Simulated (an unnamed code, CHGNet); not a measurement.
**Segregation of Cu: Al (fcc), Σ17 (223) [1-10] symmetric tilt**

One Cu atom replaces one Al atom in a bicrystal of 32 atoms (one solute to 34 Å² of one boundary, a high coverage); atoms relaxed, cell held. Energies count from the site farthest from both boundaries, which lies only 3.9 Å away; negative means that the solute is drawn to the site. The cell is neutral. 

Levels: PBE (unnamed code, plane waves, PAW) and the machine-learned potential CHGNet 0.3.0. No spin-orbit coupling.

| distance (Å) | PBE (eV) | CHGNet (eV) |
|---|---|---|
| 0.05 | -0.01 | 0.01 |
| 0.34 | -0.04 | -0.01 |
| 0.89 | -0.06 | -0.03 |
| 1.37 | -0.10 | -0.05 |
| 3.89 | 0.00 | 0.00 |
